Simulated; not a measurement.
Consider this model of amorphous Si24O49K2.

```xyz
75
Lattice="10.4762 0.3283 -0.0048 0.3283 10.5273 0.1245 -0.0048 0.1245 10.3120" Properties=species:S:1:pos:R:3 pbc="T T T"
Si     4.8618     7.3564     4.3853
Si     1.7793     7.5281     0.6891
Si    10.4540    10.2601     0.6629
Si     5.2873     8.8689     6.8829
Si     1.6865     3.3979     0.3627
Si     7.0256     8.1634     9.2278
Si     9.3692     7.5402     7.4861
Si     8.1193     2.6552     3.8957
Si     2.7008     3.7135     7.0012
Si     7.4309     4.6153     8.1390
Si     7.1598     2.0251     6.8511
Si     3.2762     5.5837     9.5539
Si     8.9356    10.3196     8.5213
Si     4.3554     1.1618     7.5930
Si     3.8040     9.3568     2.2804
Si     4.1199     1.4199     0.3929
Si     5.5097     3.5967     2.2341
Si     3.2589     4.6078     4.1294
Si     9.1620    10.1345     3.2815
Si     6.1842     5.7024     0.2001
Si     1.0037     0.2346     3.0647
Si    10.6001     4.8587     7.9894
Si     7.5515     8.1186     5.1461
Si     0.6196     3.1907     3.2455
O     10.6401     6.5305     7.7326
O      6.6181     5.5245     7.1780
O      6.7193     7.2799     0.3396
O      0.5620     0.3911     1.4830
O      9.4845     0.5910     9.5294
O      6.4902     7.0443     4.4944
O      1.0737     3.8393     6.8427
O      1.1332     1.7139     3.7344
O      3.1250     4.7596     8.1659
O      7.7546     2.6563     5.4713
O      7.3143     4.9206     9.8076
O      8.1627     0.7780     7.2073
O      9.8227     9.1184     7.7693
O      5.6260     1.4915     6.6346
O      4.6461     1.1596     9.2008
O      8.8064     7.4420     5.9499
O      7.0613     2.9948     8.1200
O      3.4786     4.1536     5.6637
O      9.0743     4.4649     7.8491
O      9.2672     9.7316     1.6864
O      2.8415     4.5412     0.5225
O      1.6492     4.3426     3.8176
O      8.2366     7.2658     8.6014
O      4.8325     8.5408     3.2526
O      0.9398     6.6503     1.6635
O      2.3781     6.9421     9.5900
O      5.1553     2.5067     1.0620
O      9.4821     3.5971     3.6449
O      6.8634     3.2290     3.0517
O      3.8336     6.1493     3.9951
O     10.6786    10.1535     3.9320
O      5.6540     8.2573     8.3447
O      4.4873    10.5857     1.4339
O      0.8809     8.8914    10.3167
O      4.1914     3.6579     3.1912
O      3.1253     8.3064     1.2708
O      2.5799     2.0092     0.2397
O      2.7528    10.0234     3.3471
O      8.2326     8.9828     3.9369
O      6.7055     9.1557     6.1062
O      4.3798     7.9274     5.8808
O      7.6541     9.6707     9.3266
O      4.8233     5.9414     9.6717
O      0.6660     3.3072     1.6229
O      8.2848     1.1222     3.3489
O      5.8593     5.1018     1.6776
O      3.0921     2.1558     7.3216
O      0.7245     3.9678     9.4233
O      4.3014    10.1533     7.2140
K      9.0492     6.3864     2.0522
K      2.0002     8.6267     7.5166
```

Calculation: PBE, scalar-relativistic without spin-orbit coupling (plane waves to 420 eV, PAW).

The cell was made by melting and quenching with the CHGNet potential and then relaxed with DFT. O atoms were pushed apart under 1.9 Å during the dynamics, to hinder bonds among them. The hot cell started wider than the set density and was brought back towards it in steps. It is the lowest in DFT energy of 2 quenches. It is a model cell: composition and starting density were chosen by hand, and all elements were melted together. No dispersion term was used. Its density started from a set value of 2.21 and ended at 2.25 g/cm³. The quench (nominally 320 K/ps over its main leg) was far faster than any real one, so the model tends to hold more defects than a real film. One small periodic cell is one sample of the glass; other quenches scatter about these values. Volume and shape were free in the relaxation.

Neighbours within Si-Si 2.60 Å, Si-O 1.90 Å, Si-K 3.45 Å, O-O 1.58 Å, O-K 3.23 Å, K-K 4.47 Å count as bonded. Two cations that share two anions don't count as bonded, nor two that share one unless they lie closer than Si-Si 2.38 Å, Si-K 3.36 Å, K-K 4.34 Å.

Question: Give the coordination numbers, mean bond lengths and angles.

Answer: 
Mean coordination of Si by anions: 4.00 (24 with 4)
Mean coordination of O: 2.12 (1 with 1, 41 with 2, 7 with 3)
Mean coordination of K by anions: 4.00 (1 with 2, 1 with 6; the K with 2 has more O atoms just past the 3.23 Å limit, so its low count hangs on that limit)
Mean Si-O bond: 1.638 Å (spread 0.024 Å, 96 counted)
Mean O-K bond: 2.837 Å (spread 0.200 Å, 8 counted)
Bond angle at Si: mean 109.4°, spread 4.6°
Bond angle at O: mean 132.9°, spread 18.3°
Bond angle at K: mean 100.8°, spread 35.9°

Question: Which Si and O atoms depart from the most common coordination of their element?

Answer: O25 has 3 (Si7 1.64 Å, Si22 1.69 Å, K75 3.05 Å); O26 has 1 (Si10 1.55 Å); O27 has 3 (Si6 1.64 Å, Si20 1.67 Å, K74 3.03 Å); O37 has 3 (Si7 1.67 Å, Si13 1.67 Å, K75 2.67 Å); O50 has 3 (Si12 1.63 Å, Si2 1.69 Å, K75 2.70 Å); O58 has 3 (Si3 1.62 Å, Si2 1.67 Å, K75 3.03 Å); O65 has 3 (Si4 1.65 Å, Si1 1.67 Å, K75 2.97 Å); O73 has 3 (Si4 1.65 Å, Si14 1.66 Å, K75 2.78 Å).

Question: List the pairs of like atoms that count as bonded by the rules above.

Answer: There are none by these rules.
